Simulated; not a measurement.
## Response to strain in CsSnBr3

The parent structure is CsSnBr₃ in the cubic perovskite structure (space group Pm-3m, No. 221).

```xyz
5
Lattice="5.7645 0.0000 0.0000 0.0000 5.7645 0.0000 0.0000 0.0000 5.7645" Properties=species:S:1:pos:R:3 pbc="T T T"
Cs     0.0000     0.0000     0.0000
Sn     2.8822     2.8822     2.8822
Br     0.0000     2.8822     2.8822
Br     2.8822     2.8822     0.0000
Br     2.8822     0.0000     2.8822
```

Cartesian axes are those of the cell as printed.

Strains are applied to the cell and any free atomic positions relax; under biaxial strain the out-of-plane vector relaxes too.

Levels (PAW, earlier PAW set): PBEsol (420 eV, spin-orbit coupling left out); PBEsol+SOC (420 eV, noncollinear with spin-orbit coupling); HSE06 (420 eV, no spin-orbit coupling).

Band gaps by level, all at the geometries relaxed with PBEsol:

| case | PBEsol | PBEsol+SOC | HSE06 |
|---|---|---|---|
| base | 0.22 eV | 0.13 eV | 0.69 eV |
| biaxial strain +4.27 %, plane normal [001], relaxed out of plane | 0.46 eV | [?] | [?] |
| uniaxial strain ε_zz = −4.13 % | zero | [?] | – |
| tensor shear ε_yz = +1.99 % | 0.16 eV | 0.14 eV | [?] |

**Question.** Some entries are withheld; estimate them.

**Answer.** 
- biaxial strain +4.27 %, plane normal [001], relaxed out of plane, PBEsol+SOC: 0.18 eV
- biaxial strain +4.27 %, plane normal [001], relaxed out of plane, HSE06: 0.98 eV
- uniaxial strain ε_zz = −4.13 %, PBEsol+SOC: 0.20 eV
- tensor shear ε_yz = +1.99 %, HSE06: 0.63 eV

Single points use the geometry relaxed with PBEsol. The hybrid gap comes from the SCF mesh plus the semilocal run's edge points and a few special points and is an upper bound. The mesh was chosen for an insulator and is coarse for the gapless case. Spin-orbit coupling lowers the Sn p conduction edge by more than PBEsol's small gap in the unstrained, sheared and compressed cells, so their PBEsol+SOC gaps are most likely inverted ones, which widen as the bonds shorten. This comes from PBEsol's too small gap and isn't how an ordinary gap responds; the biaxially stretched cell keeps the normal band order. Stability against distortions was not tested. The runs without spin-orbit coupling are not spin-polarised. Many cubic perovskites are stable only at high temperature; tilts and polar distortions were not tested. A zero or small gap of CsSnBr3 can be the functional's error rather than a property of the material.
